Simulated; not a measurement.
**One structure in several materials: (110) film, 5 layers, bare**

These are PBE (plane waves to 420 eV, PAW) values and carry that method's errors.

Model cells with vacuum, each cut from its own PBE crystal and relaxed in the symmetry of the start; in-plane lattice held, smallest surface cell. Spin was allowed only where a name says so.

No spin-orbit coupling.

```
material                                        gap (eV)
--------------------------------------------  ----------
GaAs (zinc blende)                                  0.84
InAs (zinc blende)                                  0.57
CdSe (zinc blende, the less common polytype)  (withheld)
ZnS (zinc blende)                                   2.34
GaP (zinc blende)                                   1.05
InSb (zinc blende)                                  0.51
GaN (zinc blende, the less common polytype)   (withheld)
AlN (zinc blende, the less common polytype)         2.28
CdS (zinc blende, the less common polytype)         1.55
```

Question: Complete the blanks.

Answer: 
- CdSe (zinc blende, the less common polytype), gap (eV): 1.21
- GaN (zinc blende, the less common polytype), gap (eV): 1.41
